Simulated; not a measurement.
## Na2S: transverse stress against strain

Na2S (antifluorite, Fm-3m, 22.900 Å³/atom at rest, cube axes along x, y and z) under a strain ε along a cube axis (axis z), the other axes held. PBEsol in a plane-wave DFT program (PAW, default set), 420 eV, 9×9×9 Γ-centred mesh, Fermi-Dirac smearing 0.05 eV; ions are relaxed within the symmetry of each cell. Stress is positive for a compressed cell.

Here s stands for strain and y for stress xx.

```
strain (%)  stress xx (GPa)
----------  ---------------
-3.00                     ?
-1.50                  0.27
-1.00                  0.18
-0.50                  0.09
0.00                   0.01
0.50                  -0.08
1.00                  -0.15
1.50                  -0.23
```

Fit y of the 7 rows that show it with a straight line. Means: s 0, y 0.013. About the means, the sum of products is -1.1650 and the sum of squares of s is 7.0000; the slope is their ratio. Least squares gives y = 0.013 - 0.1664·s. Residuals (row less fit): 0.007, 0.001, -0.006, -0.003, -0.010, 0.003, 0.007; standard error 0.007 (degrees of freedom: 5). The slope gives the elastic constant C12 = 16.6 ± 0.3 GPa.

Question: What does the fit predict for y at s = -3.00, and how far is the calculated value from it?

Answer: y = 0.013 - 0.1664 × (-3.0) = 0.512 GPa. The calculation gives 0.56 GPa, 0.048 GPa above the prediction (6.1 % of the range of y in the table). The row lies outside the fitted rows, so this is an extrapolation. From the scatter of the fitted rows alone, a prediction at this place has a standard error of 0.011 GPa, so the miss is 4.4 times that.

One order more, fitted to all 13 runs of the series, follows each within 0.01, so the miss is the next term of a smooth law. Rows are the converged runs of the series near zero and its far end; series whose fitted rows scatter by over a few per cent of the range, as at a crossing or softening among them, aren't shown in this form. Most that stay on the fit to the last digits aren't either.
